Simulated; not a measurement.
# Mo vacancy + Ru on the Mo site (bcc Mo host)

These are PBE, PAW (plane waves to 420 eV) values and carry that method's errors. Set-up: 54-site cell; 4×4×4 shifted k-points; start: the Mo site; Mo 2.74 Å away; energies good to tenths of an eV; the relaxation kept the symmetry of the starting site; relaxed from one start, so a lower configuration may exist.

Neighbours after relaxation, in Å: of the emptied site: Mo 2.71, Mo 2.71, Mo 2.71, Mo 2.72, Mo 2.72, Mo 2.72, Mo 2.72, Ru 2.75 (the shell may go on); of the Ru atom: Mo 2.71, Mo 2.73, Mo 2.73, Mo 2.73, Mo 2.74, Mo 2.74, Mo 2.74.

Formation energies E_f are those of the neutral cell. Chemical conditions: host crystal and elements as references (Δμ(Mo) = 0.00 eV, Δμ(Ru) = 0.00 eV; Ru taken from its element, since no compound that bounds it was computed at this level; only phases computed here count, gases as isolated molecules at 0 K). Reference phases: Mo: bcc Mo, Ru: hcp Ru.

```tsv
charge	moment (μB)	point group	largest move off a lattice site (Å)	E_f, host crystal and elements as references (eV)
0	not spin-polarised	C3v	0.04	3.17
```

Point groups are those of the whole cell at tolerances of 0.03 and 0.1 Å ("near" where only the looser one holds); none is given for unsettled states.

All states together cost around 60 core-minutes (rough).
